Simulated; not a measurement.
Band offset of MgSe/KF (001) on KF by the potential line-up, from a (001) superlattice of 6 layers of MgSe and 6 of KF (both in the rock salt type), in-plane lattice that of KF; the cell holds Mg6Se6K6F6. Offsets are the edge of KF less that of MgSe.

Values marked by level come from PBE (plane waves to 420 eV, PAW); HSE06 (plane waves to 420 eV, PAW). Geometries and values that name no level are of the first. No spin–orbit coupling; PBE gaps are too small against experiment. Its k-point mesh 6×6×1, Fermi–Dirac width 0.01 eV. HSE06 ran on meshes of its own (5×5×4); its edges and gaps are taken over the mesh and over extra points off it, mostly where PBE has its edges.

```tsv
quantity (eV)	MgSe	KF
valence edge over the bulk's mean potential (HSE06)	2.291	-3.119
conduction edge over the same (HSE06)	4.822	4.825
```

In the superlattice the mean electrostatic potential energy in KF lies +1.683 eV against that in MgSe (PBE).

**Question.** Work out the offsets and the type of alignment.

**Answer.** Valence: -3.119 − (2.291) + (+1.683) = -3.73 eV. Conduction: 4.825 − (4.822) + (+1.683) = +1.69 eV. The junction is type I (straddling).
